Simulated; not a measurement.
**BAs, response to strain**

Consider BAs in the zinc blende structure (space group F-43m, No. 216; a = 4.768 Å).

Strains are applied to the cell and any free atomic positions relax.

Level of theory: PBEsol, PAW, 420 eV (scalar-relativistic without spin-orbit coupling).

Notes on the quantities. energy relative to the base: free energy F.

```csv
isotropic strain (%),energy relative to the base (meV/atom)
-3.18,59.7
-0.49,1.3
0,0.0
0.54,?
1.55,12.2
```

**Question.** Fit ΔE = Aε² + Bε³ (ε in %) to the rows shown and predict the withheld row.

**Answer.** Least squares on the printed values gives A = 5.35 and B = -0.17 meV/atom (largest residual 0.0 meV/atom); this predicts 1.5 meV/atom, and the run gives 1.5 meV/atom, in agreement.

No phonon test of stability was made.
